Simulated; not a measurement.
Σ33 (554) [1-10] symmetric tilt, annealed from start 1, in Si (diamond structure)

Prepared with modified Tersoff potential of Kumagai et al. (Si.tersoff.mod) in LAMMPS: 40 ps at 1250 K, cooling over 40 ps and minimisation with the cell free along the normal, at the potential's lattice parameter; then scaled to the PBE one. Geometry as solved with PBE, support functions at accuracy medium on the grid of 420 eV run with the unnamed code.

The relaxation was stopped after a set number of steps, with force components up to 0.341 eV/Å left.

```xyz
624
Lattice="31.42 0.00 0.00 0.00 15.47 0.00 0.00 0.00 26.22" Properties=species:S:1:pos:R:3 pbc="T T T"
Si     0.42     0.04     1.93
Si     1.63     1.98     2.73
Si     1.85     1.99     5.17
Si     4.98     0.05     2.73
Si     5.18     0.06     5.15
Si     2.98     0.05     6.00
Si     3.23     0.05     8.43
Si     1.06     0.04     9.33
Si     1.25     0.02    11.71
Si     8.28     1.98     2.68
Si     8.46     2.00     5.06
Si     6.31     2.00     5.99
Si     6.55     2.00     8.42
Si     4.36     1.99     9.27
Si     4.56     1.97    11.69
Si     2.36     1.96    12.55
Si    11.61     0.11     2.59
Si    11.78     0.14     4.90
Si     9.62     0.09     5.84
Si     9.84     0.10     8.21
Si     7.71     0.07     9.24
Si     7.93     0.05    11.69
Si     5.70     0.05    12.53
Si    15.05     2.10     2.22
Si    15.18     2.07     4.57
Si    12.97     2.08     5.52
Si    13.17     2.13     7.87
Si    11.05     1.99     8.98
Si    11.28     1.94    11.41
Si     9.12     1.98    12.50
Si     3.87     1.99     1.89
Si    17.66     2.71     2.64
Si    18.58     0.23     3.84
Si    16.48     0.17     5.03
Si    16.64     0.19     7.39
Si    14.45     0.24     8.33
Si    14.66     0.35    10.65
Si    12.61    15.44    11.78
Si    13.59    14.46    13.72
Si     7.18     0.05     1.86
Si    20.98     1.94     1.49
Si    21.68     2.10     3.68
Si    19.59     2.16     4.76
Si    19.86     2.10     7.12
Si    17.81     2.03     8.30
Si    18.10     2.03    10.68
Si    15.95     2.07    11.80
Si    17.00     1.01    13.83
Si    10.46     2.00     1.83
Si    24.88     2.04    27.33
Si    24.97     0.19     2.92
Si    22.91     0.15     4.11
Si    23.23     0.12     6.42
Si    21.17     0.18     7.61
Si    21.52     0.18     9.97
Si    19.44    15.50    11.07
Si    15.91    14.48    13.35
Si    13.81     0.11     1.81
Si    27.32     1.45    26.92
Si    28.43     1.95     2.70
Si    26.34     1.96     3.80
Si    26.56     2.00     6.11
Si    24.39     2.04     7.07
Si    24.62     2.07     9.39
Si    22.65     2.14    10.73
Si    23.36     2.19    13.05
Si    19.04     4.81    13.36
Si    16.55     2.01    26.48
Si    29.72     0.02     3.15
Si    29.95     0.05     5.51
Si    27.77     0.02     6.51
Si    28.02     0.05     8.84
Si    25.85     0.10     9.79
Si    26.17     0.00    12.05
Si    24.38     0.19    13.55
Si    19.53     0.06     1.56
Si    31.14     1.99     6.19
Si    31.38     2.00     8.56
Si    29.23     1.98     9.48
Si    29.50     1.98    11.79
Si    27.35     1.95    12.61
Si    30.48    -0.01    12.56
Si     0.45     3.92     1.93
Si     1.64     5.86     2.73
Si     1.86     5.87     5.17
Si     5.00     3.93     2.73
Si     5.19     3.94     5.15
Si     3.00     3.93     6.00
Si     3.24     3.93     8.43
Si     1.09     3.93     9.35
Si     1.32     3.92    11.73
Si     8.30     5.86     2.70
Si     8.48     5.88     5.08
Si     6.32     5.88     5.99
Si     6.56     5.88     8.42
Si     4.37     5.87     9.28
Si     4.58     5.86    11.70
Si     2.39     5.87    12.56
Si    11.52     3.94     2.63
Si    11.74     4.00     4.95
Si     9.59     3.92     5.88
Si     9.83     3.92     8.25
Si     7.69     3.94     9.26
Si     7.93     3.93    11.71
Si     5.69     3.91    12.54
Si    14.89     5.78     2.63
Si    14.99     5.94     4.91
Si    12.83     5.94     5.74
Si    13.14     5.94     8.05
Si    10.93     5.90     8.91
Si    11.13     5.91    11.24
Si     9.09     5.87    12.53
Si     3.88     5.86     1.89
Si    17.21     5.37     2.49
Si    18.24     4.22     4.43
Si    16.18     4.00     5.46
Si    16.55     3.95     7.72
Si    14.40     4.01     8.64
Si    14.64     4.18    10.97
Si    12.40     4.00    11.75
Si    13.26     4.58    13.80
Si     7.20     3.93     1.86
Si    20.50     5.68     1.65
Si    21.64     5.79     3.67
Si    19.68     5.99     4.91
Si    19.91     5.97     7.21
Si    17.72     5.95     8.06
Si    17.96     6.00    10.33
Si    15.80     6.25    11.24
Si    15.71    10.85    13.42
Si    10.48     5.88     1.83
Si    24.15     6.41     1.15
Si    25.21     3.84     2.91
Si    23.05     3.96     4.06
Si    23.21     3.97     6.43
Si    21.13     4.00     7.67
Si    21.32     4.01    10.05
Si    19.14     4.10    11.09
Si    15.22     3.28    13.78
Si    13.70     3.94     1.84
Si    25.74     4.79    26.89
Si    28.48     5.88     2.77
Si    26.33     5.78     3.82
Si    26.54     5.84     6.12
Si    24.37     5.88     7.10
Si    24.60     5.91     9.41
Si    22.52     5.94    10.60
Si    22.26     6.54    12.86
Si    15.80     6.97    13.45
Si    16.90     5.72    26.41
Si    29.73     3.90     3.08
Si    29.96     3.92     5.47
Si    27.83     3.93     6.57
Si    28.06     3.94     8.89
Si    25.88     3.99     9.82
Si    26.36     4.02    12.05
Si    24.72     4.00    13.70
Si    19.41     3.63     1.30
Si    31.15     5.86     6.18
Si    31.39     5.87     8.55
Si    29.24     5.90     9.47
Si    29.60     5.92    11.77
Si    27.48     5.92    12.62
Si    30.57     3.93    12.57
Si     0.44     7.80     1.94
Si     1.62     9.74     2.73
Si     1.84     9.74     5.17
Si     5.00     7.80     2.73
Si     5.19     7.81     5.15
Si     3.00     7.81     6.00
Si     3.24     7.81     8.43
Si     1.08     7.82     9.33
Si     1.33     7.83    11.72
Si     8.32     9.73     2.67
Si     8.47     9.77     5.04
Si     6.32     9.75     5.99
Si     6.56     9.75     8.41
Si     4.37     9.74     9.27
Si     4.59     9.75    11.69
Si     2.40     9.75    12.56
Si    11.62     7.78     2.63
Si    11.75     7.87     4.95
Si     9.58     7.85     5.84
Si     9.81     7.85     8.20
Si     7.70     7.82     9.25
Si     7.93     7.81    11.70
Si     5.70     7.81    12.55
Si    15.03     9.75     2.25
Si    15.23     9.81     4.55
Si    12.99     9.82     5.45
Si    13.16     9.87     7.77
Si    11.03     9.76     8.91
Si    11.26     9.73    11.32
Si     9.13     9.74    12.49
Si     3.87     9.74     1.89
Si    19.42     7.76     1.65
Si    18.52     7.81     3.93
Si    16.40     7.85     5.09
Si    16.60     7.91     7.43
Si    14.38     7.95     8.30
Si    14.57     8.11    10.59
Si    12.52     7.77    11.75
Si    13.46     6.96    13.75
Si     7.20     7.79     1.86
Si    20.89     9.64     1.60
Si    21.69     9.74     3.76
Si    19.59     9.79     4.79
Si    19.87     9.83     7.11
Si    17.78     9.82     8.20
Si    18.02     9.85    10.55
Si    15.76    10.08    11.23
Si    17.03    12.63    14.15
Si    10.52     9.72     1.85
Si    27.61     6.27    26.89
Si    24.89     7.52     3.17
Si    22.81     7.74     4.22
Si    23.14     7.79     6.51
Si    21.11     7.93     7.71
Si    21.40     7.95    10.02
Si    19.24     7.84    10.99
Si    19.13     8.69    14.54
Si    13.84     7.77     1.88
Si    27.21     8.71    26.83
Si    28.26     9.58     2.56
Si    26.09     9.61     3.52
Si    26.44     9.70     5.87
Si    24.35     9.74     6.97
Si    24.60     9.77     9.26
Si    22.62     9.93    10.57
Si    24.07     8.03    13.15
Si    16.76     8.94    14.33
Si    16.56     9.72    26.64
Si    29.75     7.82     3.17
Si    29.96     7.81     5.52
Si    27.77     7.82     6.49
Si    28.01     7.82     8.82
Si    25.85     7.85     9.80
Si    26.13     7.71    12.08
Si    23.90     7.76    15.47
Si    24.79     8.39    26.39
Si    31.11     9.77     6.17
Si    31.36     9.76     8.55
Si    29.20     9.75     9.48
Si    29.43     9.74    11.80
Si    27.25     9.67    12.62
Si    30.59     7.85    12.58
Si     0.38    11.65     1.91
Si     1.60    13.57     2.73
Si     1.82    13.59     5.17
Si     5.01    11.66     2.73
Si     5.18    11.68     5.15
Si     2.99    11.67     6.00
Si     3.23    11.67     8.43
Si     1.07    11.67     9.35
Si     1.28    11.66    11.73
Si     8.32    13.61     2.69
Si     8.49    13.62     5.07
Si     6.32    13.61     5.98
Si     6.56    13.61     8.41
Si     4.37    13.60     9.27
Si     4.58    13.59    11.69
Si     2.38    13.59    12.55
Si    11.58    11.69     2.58
Si    11.80    11.76     4.89
Si     9.63    11.68     5.83
Si     9.84    11.68     8.19
Si     7.72    11.68     9.24
Si     7.95    11.68    11.68
Si     5.72    11.67    12.53
Si    15.02    13.62     2.26
Si    15.27    13.68     4.56
Si    13.03    13.71     5.46
Si    13.19    13.76     7.79
Si    11.02    13.63     8.83
Si    11.22    13.61    11.19
Si     9.15    13.60    12.47
Si     3.85    13.58     1.88
Si    19.54    11.61     1.61
Si    18.64    11.74     3.92
Si    16.50    11.73     5.03
Si    16.66    11.74     7.38
Si    14.42    11.82     8.21
Si    14.61    11.96    10.50
Si    12.52    11.71    11.65
Si    13.54    11.99    13.73
Si     7.22    11.67     1.86
Si    20.86    13.58     1.57
Si    21.72    13.64     3.71
Si    19.64    13.72     4.74
Si    19.92    13.72     7.04
Si    17.78    13.71     8.01
Si    18.06    13.74    10.29
Si    15.86    13.90    11.11
Si    19.26    12.54    13.32
Si    10.50    13.63     1.82
Si    24.09    11.67    26.78
Si    24.96    11.63     2.84
Si    22.94    11.68     4.12
Si    23.18    11.70     6.45
Si    21.10    11.78     7.64
Si    21.36    11.83    10.00
Si    19.20    11.84    11.06
Si    19.28     0.77    14.47
Si    13.77    11.68     1.80
Si    27.26    14.47    26.88
Si    28.28    13.66     2.63
Si    26.12    13.60     3.61
Si    26.46    13.60     5.94
Si    24.36    13.63     7.05
Si    24.65    13.62     9.35
Si    22.68    13.69    10.68
Si    22.76    14.02    13.09
Si    20.38    14.66    13.14
Si    16.57    13.59    26.66
Si    29.54    11.63     2.91
Si    29.86    11.65     5.35
Si    27.71    11.64     6.42
Si    28.00    11.65     8.78
Si    25.85    11.66     9.78
Si    25.84    11.44    12.09
Si    23.67    10.28    12.66
Si    22.78    13.59    26.44
Si    31.09    13.55     6.15
Si    31.34    13.58     8.54
Si    29.18    13.57     9.47
Si    29.33    13.51    11.80
Si    27.12    13.42    12.62
Si    30.52    11.66    12.58
Si     0.44     0.06    25.61
Si     1.65     1.98    24.81
Si     1.90     1.98    22.37
Si     4.98     0.04    24.80
Si     5.22     0.03    22.38
Si     3.03     0.04    21.53
Si     3.28     0.04    19.10
Si     1.12     0.04    18.19
Si     1.32     0.03    15.80
Si     8.25     1.97    24.84
Si     8.51     1.95    22.47
Si     6.35     1.96    21.54
Si     6.61     1.95    19.11
Si     4.41     1.97    18.26
Si     4.60     1.97    15.83
Si     2.40     1.97    14.97
Si    11.46     0.03    24.91
Si    11.80     0.00    22.61
Si     9.65     0.02    21.67
Si     9.90     0.00    19.30
Si     7.76     0.02    18.28
Si     7.98     0.01    15.83
Si     5.73     0.03    14.99
Si    14.68     1.97    25.11
Si    15.18     1.95    22.87
Si    13.00     1.91    21.94
Si    13.26     1.85    19.61
Si    11.11     1.89    18.53
Si    11.37     1.83    16.11
Si     9.17     1.93    15.02
Si     3.87     1.98    25.65
Si    17.83    15.52    26.17
Si    18.48     0.06    23.84
Si    16.46     0.02    22.52
Si    16.69    -0.03    20.21
Si    14.59    -0.06    19.07
Si    14.90    15.31    16.72
Si    12.72    15.30    15.75
Si     7.16     0.03    25.67
Si    22.67     2.75    26.32
Si    21.95     2.12    24.15
Si    19.77     1.94    23.12
Si    20.00     1.93    20.74
Si    17.84     1.94    19.68
Si    18.03     1.94    17.38
Si    16.02     1.83    15.96
Si    10.41     1.97    25.70
Si    25.16     0.13    24.51
Si    23.04     0.15    23.49
Si    23.28     0.11    21.17
Si    21.21     0.03    20.03
Si    21.47     0.05    17.62
Si    19.28     0.08    16.71
Si    23.51    12.69    15.00
Si    13.60     0.02    25.73
Si    28.46     1.98    24.93
Si    26.36     2.07    23.89
Si    26.60     2.03    21.55
Si    24.48     2.02    20.51
Si    24.69     2.03    18.20
Si    22.60     2.09    17.08
Si    19.90     3.08    14.71
Si    29.76     0.07    24.40
Si    30.00     0.07    22.03
Si    27.83     0.09    21.01
Si    28.04     0.09    18.66
Si    25.86     0.08    17.68
Si    25.99     0.13    15.36
Si    31.20     1.99    21.34
Si    31.43     1.99    18.97
Si    29.28     1.99    18.04
Si    29.53     1.96    15.72
Si    27.38     1.96    14.91
Si    30.58     0.03    14.92
Si     0.48     3.92    25.63
Si     1.65     5.86    24.82
Si     1.91     5.85    22.37
Si     4.99     3.91    24.80
Si     5.23     3.90    22.38
Si     3.04     3.91    21.53
Si     3.29     3.91    19.10
Si     1.14     3.91    18.18
Si     1.32     3.92    15.79
Si     8.25     5.84    24.83
Si     8.52     5.82    22.45
Si     6.36     5.84    21.54
Si     6.61     5.83    19.11
Si     4.41     5.84    18.26
Si     4.59     5.85    15.84
Si     2.37     5.88    14.98
Si    11.46     3.90    24.91
Si    11.81     3.85    22.61
Si     9.65     3.86    21.67
Si     9.90     3.82    19.30
Si     7.75     3.88    18.29
Si     7.97     3.88    15.84
Si     5.72     3.91    15.00
Si    14.84     5.79    25.28
Si    15.19     5.83    23.02
Si    13.02     5.79    22.04
Si    13.23     5.74    19.72
Si    11.05     5.80    18.72
Si    11.25     5.78    16.37
Si     9.16     5.83    15.08
Si     3.88     5.85    25.66
Si    17.95     3.77    25.73
Si    18.50     3.87    23.50
Si    16.40     3.91    22.43
Si    16.65     3.90    20.14
Si    14.49     3.79    19.16
Si    14.72     3.70    16.86
Si    12.54     3.87    15.88
Si     7.17     3.91    25.67
Si    22.27     5.27    26.43
Si    21.92     5.85    24.16
Si    19.73     5.88    23.20
Si    19.99     5.88    20.83
Si    17.93     5.82    19.64
Si    18.19     5.80    17.32
Si    16.07     5.57    16.35
Si    10.41     5.84    25.69
Si    25.28     4.06    24.64
Si    23.17     4.00    23.46
Si    23.38     3.96    21.16
Si    21.19     3.94    20.27
Si    21.45     3.94    17.94
Si    19.35     3.81    16.87
Si    16.79     4.98    14.18
Si    13.59     3.91    25.76
Si    28.59     5.90    24.84
Si    26.46     5.91    23.79
Si    26.67     5.89    21.49
Si    24.51     5.89    20.52
Si    24.78     5.92    18.23
Si    22.70     5.87    17.10
Si    22.94     5.21    14.71
Si    29.78     3.90    24.49
Si    30.01     3.91    22.08
Si    27.88     3.93    21.00
Si    28.10     3.93    18.67
Si    25.93     3.95    17.72
Si    26.26     3.91    15.44
Si    31.20     5.85    21.36
Si    31.45     5.84    18.99
Si    29.31     5.87    18.07
Si    29.52     5.89    15.75
Si    27.37     5.91    14.92
Si    30.56     3.93    14.94
Si     0.49     7.80    25.64
Si     1.64     9.74    24.81
Si     1.89     9.73    22.36
Si     4.98     7.79    24.81
Si     5.22     7.78    22.39
Si     3.04     7.79    21.53
Si     3.29     7.78    19.10
Si     1.12     7.81    18.20
Si     1.27     7.83    15.81
Si     8.27     9.71    24.86
Si     8.51     9.70    22.49
Si     6.36     9.71    21.55
Si     6.60     9.70    19.12
Si     4.41     9.72    18.26
Si     4.60     9.72    15.84
Si     2.40     9.74    14.98
Si    11.52     7.75    24.95
Si    11.82     7.74    22.64
Si     9.65     7.77    21.71
Si     9.88     7.76    19.35
Si     7.76     7.77    18.30
Si     7.96     7.77    15.85
Si     5.72     7.78    15.00
Si    14.75     9.69    25.17
Si    15.20     9.70    22.93
Si    13.01     9.66    21.98
Si    13.26     9.61    19.66
Si    11.11     9.64    18.59
Si    11.35     9.60    16.18
Si     9.19     9.68    15.03
Si     3.87     9.73    25.65
Si    17.87     7.83    26.13
Si    18.50     7.82    23.83
Si    16.46     7.75    22.56
Si    16.69     7.71    20.26
Si    14.52     7.64    19.24
Si    14.79     7.53    16.93
Si    12.66     7.62    15.85
Si     7.17     7.78    25.67
Si    22.79     9.74    26.41
Si    22.00     9.76    24.17
Si    19.77     9.74    23.29
Si    20.03     9.72    20.91
Si    17.90     9.68    19.85
Si    18.15     9.67    17.58
Si    16.05     9.45    16.50
Si    10.44     9.70    25.70
Si    25.21     7.87    24.18
Si    23.01     7.80    23.39
Si    23.26     7.79    21.09
Si    21.15     7.80    20.05
Si    21.43     7.80    17.67
Si    19.27     7.82    16.72
Si    19.96     7.05    13.09
Si    13.67     7.73    25.80
Si    28.37     9.61    24.93
Si    26.37     9.83    23.72
Si    26.64     9.80    21.44
Si    24.46     9.74    20.52
Si    24.75     9.73    18.22
Si    22.76     9.62    16.92
Si    22.48    10.64    14.72
Si    29.85     7.83    24.40
Si    30.08     7.81    22.06
Si    27.92     7.84    21.09
Si    28.22     7.82    18.80
Si    26.08     7.83    17.90
Si    26.23     7.82    15.64
Si    31.18     9.78    21.36
Si    31.43     9.76    18.98
Si    29.28     9.77    18.04
Si    29.32     9.80    15.71
Si    27.08     9.89    14.92
Si    30.50     7.87    14.95
Si     0.42    11.66    25.63
Si     1.62    13.58    24.81
Si     1.88    13.59    22.36
Si     4.99    11.65    24.81
Si     5.23    11.65    22.38
Si     3.04    11.66    21.53
Si     3.28    11.66    19.10
Si     1.13    11.68    18.18
Si     1.28    11.67    15.80
Si     8.25    13.58    24.83
Si     8.52    13.56    22.45
Si     6.36    13.57    21.53
Si     6.61    13.56    19.11
Si     4.42    13.58    18.25
Si     4.61    13.57    15.83
Si     2.41    13.58    14.97
Si    11.47    11.64    24.90
Si    11.82    11.61    22.59
Si     9.65    11.61    21.67
Si     9.90    11.58    19.30
Si     7.77    11.62    18.28
Si     7.99    11.62    15.83
Si     5.75    11.64    14.99
Si    14.77    13.57    25.18
Si    15.18    13.57    22.94
Si    13.02    13.55    21.96
Si    13.28    13.51    19.63
Si    11.08    13.52    18.65
Si    11.32    13.47    16.29
Si     9.20    13.55    15.03
Si     3.86    13.58    25.65
Si    17.84    11.65    26.21
Si    18.48    11.66    23.87
Si    16.45    11.65    22.56
Si    16.70    11.64    20.25
Si    14.54    11.55    19.20
Si    14.80    11.44    16.89
Si    12.64    11.55    15.82
Si     7.18    11.65    25.67
Si    24.82    14.87    26.77
Si    22.00    13.63    24.18
Si    19.76    13.60    23.29
Si    20.03    13.59    20.87
Si    17.97    13.54    19.66
Si    18.28    13.49    17.33
Si    16.18    13.27    16.29
Si    10.41    13.57    25.68
Si    25.18    11.69    24.63
Si    23.13    11.70    23.46
Si    23.33    11.68    21.17
Si    21.20    11.65    20.21
Si    21.57    11.59    17.88
Si    19.46    11.50    16.84
Si    20.14    10.84    14.67
Si    13.61    11.63    25.72
Si    28.39    13.69    24.95
Si    26.32    13.63    23.86
Si    26.61    13.61    21.56
Si    24.47    13.65    20.61
Si    24.70    13.64    18.33
Si    22.70    13.53    17.11
Si    22.17     2.97    14.88
Si    29.63    11.64    24.62
Si    29.95    11.66    22.17
Si    27.88    11.72    20.97
Si    28.10    11.71    18.65
Si    25.90    11.72    17.77
Si    25.85    11.90    15.46
Si    31.15    13.57    21.38
Si    31.40    13.59    18.99
Si    29.26    13.64    18.02
Si    29.43    13.62    15.71
Si    27.24    13.68    14.91
Si    30.50    11.68    14.95
```
